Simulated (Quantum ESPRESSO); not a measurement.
# Convergence series on SiBi₃O₇ (P6_3, 22 atoms in the cell)

```xyz
22
Lattice="8.3388 0.0000 0.0000 -4.1694 7.2216 0.0000 0.0000 0.0000 5.4139" Properties=species:S:1:pos:R:3 pbc="T T T"
Si     0.0000     4.8144     4.4622
Si     4.1694     2.4072     1.7553
Bi    -1.7123     6.5257     1.5916
Bi     1.8312     1.7799     4.2985
Bi    -0.6258     2.4759     1.5916
Bi     5.8818     0.6959     4.2985
Bi     2.3382     5.4417     1.5916
Bi     4.7952     4.7458     4.2985
O     -2.4756     6.6267     3.6604
O      1.3621     1.1694     0.9535
O     -0.3317     1.7643     3.6604
O      6.6450     0.5949     0.9535
O      2.8073     6.0522     3.6604
O      4.5011     5.4573     0.9535
O     -1.4433     4.2676     5.1425
O      3.9214     0.8839     2.4356
O      1.1952     3.8379     5.1425
O      5.6127     2.9541     2.4356
O      0.2480     6.3378     5.1425
O      2.9742     3.3837     2.4356
O      0.0000     4.8144     2.7902
O      4.1694     2.4072     0.0833
```

Method of the run: LDA (PW92), PseudoDojo standard norm-conserving (LDA) pseudopotentials (plane waves; Quantum ESPRESSO).

The starting cell comes from a database of computed structures (which also holds hypothetical and non-ambient phases and stackings), without a prior relaxation at this level. Its lattice was rescaled by a random factor within 2.5 % of one. In the base run, with a pressure of about -13 GPa the cell is away from its equilibrium volume at this level. The run gives no clean gap (levels at the Fermi energy touch, overlap or are partly filled at this smearing), which alone does not show that the compound is a metal.

Held fixed: occupations = smearing; smearing = methfessel-paxton; degauss = 0.0147 Ry; potentials = {Si: Si.upf, Bi: Bi.upf, O: O.upf}; K_POINTS = automatic 3 3 4 0 0 0; conv_thr = 1e-10 Ry; mixing_beta = 0.7.

ΔF is the free energy per atom less that of the last row (85 Ry).

| ecutwfc | ΔF (meV/atom) | pressure (GPa) | largest force (eV/Å) | plane waves |
|---|---|---|---|---|
| 34 Ry | 5262.2 | -198.45 | 0.831 | 7381 |
| 42 Ry | 1602.3 | -85.94 | 0.672 | 10161 |
| 51 Ry | 391.6 | -36.52 | 0.906 | 13548 |
| 59 Ry | 98.4 | -20.80 | 0.876 | 16879 |
| 68 Ry | 15.9 | -14.86 | 0.905 | 20889 |
| 85 Ry | 0.00 | -13.12 | 0.900 | 29214 |

Energy within 5 meV/atom of the last row: only the last setting itself: the one before it still differs by 16 meV/atom, so the series does not show convergence to this tolerance.
